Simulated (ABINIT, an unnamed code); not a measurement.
An ABINIT input for a self-consistent single point of Cu3Sb (Pm-3m, 4 atoms in the cell) (DFT, PBEsol, plane waves, PAW (JTH v2.0 PBE PAW, files made for PBE)):

```
# Cu3Sb, JTH v2.0 PBE PAW
pp_dirpath "./"
pseudos "Cu.GGA_PBE-JTH.xml, Sb.GGA_PBE-JTH.xml"
acell 3*1.0
rprim
         7.2948360596    0.0000000000    0.0000000000
         0.0000000000    7.2948360596    0.0000000000
         0.0000000000    0.0000000000    7.2948360596
natom 4
ntypat 2
znucl 29 51
typat 1 1 1 2
xcart
         3.6474180298    3.6474180298    0.0000000000
         0.0000000000    3.6474180298    3.6474180298
         3.6474180298    0.0000000000    3.6474180298
         0.0000000000    0.0000000000    0.0000000000
ecut 30
pawecutdg 60
ixc -116133
occopt 7
tsmear 0.00183747
nband 46
kptopt 1
ngkpt 8 8 8
nshiftk 1
shiftk 0 0 0
nstep 50
toldfe 1.0e-09
prtwf 0
prtden 0
enunit 1
```

Task: Translate this input to the unnamed code.

Result: One input that does it (others would too):

Unnamed-code input:
```yaml
# Cu3Sb
crystal:
  lattice:
    - [3.860261, 0.000000, 0.000000]
    - [0.000000, 3.860261, 0.000000]
    - [0.000000, 0.000000, 3.860261]
  atoms:
    - { symbol: Cu, position_ang: [1.930130, 1.930130, 0.000000] }
    - { symbol: Cu, position_ang: [0.000000, 1.930130, 1.930130] }
    - { symbol: Cu, position_ang: [1.930130, 0.000000, 1.930130] }
    - { symbol: Sb, position_ang: [0.000000, 0.000000, 0.000000] }
kpoints:
  mp_grid: { grid: [8, 8, 8] }
hamiltonian:
  xc: pbesol
  pseudopotentials: { paw: { folder: ./paw }, kind: paw }
scf:
  occupations: { method: gaussian, width: 0.0037 Ry }
output:
  forces: true
  eigenvalues: true
  stress: true
```

Basis settings and potentials, where a program has them, do not carry over. This input uses DFT, PBEsol, plane waves, PAW files made with PBE. The width in Ry is rounded to four decimals.

The starting cell comes from a database of computed structures (which also holds hypothetical and non-ambient phases and stackings), without a prior relaxation at this level. Its lattice was rescaled by a random factor within 2.5 % of one. For this run, on top of that: lattice scaled by 0.98.
